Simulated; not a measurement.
## HfN, response to strain

Take HfN in the rock salt structure (space group Fm-3m, No. 225; a = 4.548 Å; relaxed with 0.1 eV smearing) as the base.

Strains are applied to the cell and any free atomic positions relax.

Calculations: PBE, PAW, 420 eV (no spin-orbit coupling).

Candidates:
(a) isotropic strain +3.00 %
(b) isotropic strain +2.50 %
(c) isotropic strain +1.50 %
(d) isotropic strain −1.00 %

Notes on the quantities. energy relative to the base: free energy F.

**Question.** Order them by energy relative to the base, lowest first.

**Answer.** (d) isotropic strain −1.00 % (+9.0 meV/atom), (c) isotropic strain +1.50 % (+19 meV/atom), (b) isotropic strain +2.50 % (+50 meV/atom), (a) isotropic strain +3.00 % (+71 meV/atom)

Whether these cells are dynamically stable was not tested. The final runs are not spin-polarised. An odd electron count without spin: HfN.
